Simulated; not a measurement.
Consider a (001) superlattice of 6 double layers of MgSe and 6 of HgS (both in the zinc blende type), in-plane lattice that of MgSe; the cell holds Mg6Se6Hg6S6; its two interfaces are unlike, and offsets are their mean (MgSe and HgS held in this type, which need not be the stable form). Offsets are the edge of HgS less that of MgSe.

Levels used, each named beside its values: PBE (plane waves to 420 eV, PAW); HSE06 (plane waves to 420 eV, PAW); HSE06 with spin-orbit coupling (plane waves to 420 eV, PAW). Geometries and values that name no level are of the first. Values not marked SOC have no spin–orbit coupling. Its k-point mesh 7×7×1, Fermi–Dirac width 0.01 eV. HSE06 ran on meshes of its own (4×4×1, 5×5×4, 4×4×3); its edges and gaps are taken over the mesh and over extra points off it, mostly where PBE has its edges.

Q: Predict its period, gap and band alignment.

A: The period is 35.88 Å. The in-plane lattice vector comes out as 4.239 Å and the PBE gap of the superlattice over the mesh and listed points off it is 0.20 eV. The HSE06 gap of the superlattice over the mesh and listed points off it is 0.89 eV and the HSE06+SOC gap of the superlattice over the mesh and listed points off it comes out as 0.88 eV. The valence offset with the HSE06 line-up comes out as +0.85 eV and the conduction offset with the HSE06 line-up is -2.35 eV. The valence offset (HSE06+SOC) is +0.77 eV and the conduction offset (HSE06+SOC) is -2.31 eV. The alignment (HSE06+SOC) is type I (straddling).
